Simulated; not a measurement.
# How the band gap of BAs (model structure, from the CdTe type, P6₄22, No. 181) moves with the method

No measured value is used here.

```
level (code)              value (eV)
-------------------  ---------------
LDA         0.38 (indirect)
PBE+SOC     0.39 (indirect)
PBEsol+SOC  0.31 (indirect)
r²SCAN+SOC  0.61 (indirect)
HSE06       1.07 (indirect)
```

Computed values are for a static lattice. Levels without +SOC have no spin–orbit coupling; where heavier elements are present it shifts gaps, mostly down, and can invert bands.  LDA, PBE+SOC, PBEsol+SOC, r²SCAN+SOC, HSE06: the gap is read on the k mesh or supercell of the run alone and can be too large. HSE06 was run on a coarser k mesh (9×9×4) than the other levels (18×18×8). Values are at the PBEsol cell. Cutoffs and k meshes differ between the levels. The program's density-functional and Hartree–Fock values are scalar-relativistic unless marked +SOC, with PAW data made under PBE.

A model structure was made by putting elements into a prototype or built by hand; it is no filed structure, need not be a known phase, and can be a saddle point held by its symmetry.

The program is a first-principles code.
